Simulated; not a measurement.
Take Ag$_{2}$O (space group Pn-3m, No. 224; a = 4.812 Å) as the base.

The other end (x = 1) is Cd$_{2}$O (space group Pn-3m, No. 224; a hypothetical phase, not in the database extracts checked): 21.97 Å³/atom, gap zero; this end may not be an ambient phase.

Calculations: PBE (plane waves to 420 eV, PAW, without spin-orbit coupling).

For the base:

| Property | Result |
|---|---|
| Volume per atom | 18.58 Å³ |

It is then changed as follows: a fraction x = 0.25 of the Ag sites is given to Cd, ordered in a cell of 12 atoms (starting symmetry Pccm) and fully relaxed.

Tabulated Pauling electronegativity and covalent radius: Ag 1.93, 1.45 Å; Cd 1.69, 1.44 Å.

Starting cell:

```
CELL_PARAMETERS angstrom
     -4.88464     0.00000     0.00000
      0.00000    -4.88464    -4.88464
      0.00000    -4.88464     4.88464
ATOMIC_POSITIONS crystal
  Cd 0.75000 0.50000 0.25000
  Ag 0.75000 0.00000 0.75000
  Ag 0.75000 0.50000 0.75000
  Cd 0.75000 0.00000 0.25000
  Ag 0.25000 0.25000 0.00000
  Ag 0.25000 0.75000 0.50000
  Ag 0.25000 0.75000 0.00000
  Ag 0.25000 0.25000 0.50000
  O  0.00000 0.00000 0.00000
  O  0.00000 0.50000 0.50000
  O  0.50000 0.50000 0.00000
  O  0.50000 0.00000 0.50000
```

Q: How does this affect the volume per atom and mean first-shell distances?

A: The volume per atom rises by 0.99 Å³ to 19.57 Å³; the mean first-shell distances is Ag–O 2.107 Å (end compound 2.084 Å), Cd–O 2.185 Å (end compound 2.204 Å).

These are small ordered cells, not random alloys; other orderings at the same x differ. Whether these cells are dynamically stable was not tested. No Hubbard U is applied, and correlation can decide whether such a compound is a metal. The final runs are not spin-polarised. A zero or small gap of CdAg3O2 and Ag2O can be the functional's error rather than a property of the material.

The program is a first-principles code.
